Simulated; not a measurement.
The parent structure is KNbO₃ in the cubic perovskite structure (space group Pm-3m, No. 221; a = 4.0264 Å). Axes: x, y, z lie along the cube axes.

Computed with PBE (plane waves to 420 eV, PAW, no spin-orbit coupling).

Now apply this change: the cell is compressed by 0.45 % along z with no lateral relaxation; the atoms relax in the strained cell.

Task: Predict the stress tensor and what it implies for the stiffness.

Result: Stress of the strained cell less that of the base (GPa, compression positive):
```
   0.33    0.00    0.00
   0.00    0.33    0.00
   0.00    0.00    1.75
```

Then −Δσ_ii/ε with ε = -0.0045 gives relaxed-ion elastic constants: C33 ≈ 389 GPa, C13 ≈ 74 GPa and C23 ≈ 74 GPa.

Whether these cells are dynamically stable was not tested. Many cubic perovskites are stable only at high temperature; tilts and polar distortions were not tested. This is not the structure that KNbO3 has at room temperature and ambient pressure.

The program is a quantum-chemistry and plane-wave code.
